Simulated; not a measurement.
Start from ZrO2 in the fluorite structure (space group Fm-3m, No. 225; a = 5.089 Å).

Computed with DFT with r2SCAN, PAW potentials and a 500 eV plane-wave cutoff, no spin-orbit coupling.

For the base:

| Quantity | Value |
|---|---|
| Gap between the host's bands | 3.89 eV |

One thing is altered: 0.659 holes added to each primitive cell (one ZrO2 unit), a density of 2.0×10^22 cm⁻³, with a uniform compensating background at fixed cell and a 300 K Fermi–Dirac width.

Problem. Estimate the effect on the Fermi level from band edge and gap between the host's bands.

Solution. The Fermi level relative to the doped band's edge (positive inside the band; to 0.05 eV) is +0.55 eV; the gap between the host's bands increases by 0.738 eV (3.89 eV → 4.62 eV).

Charged cell with a jellium background: band edges are those of the host's band count, energies are not comparable with the neutral cell, and many-body gap narrowing is missing. The run was not spin-polarised, so a magnetic state of the holes was not tried. Stability against distortions was not tested. This is not the structure that ZrO2 has at room temperature and ambient pressure.
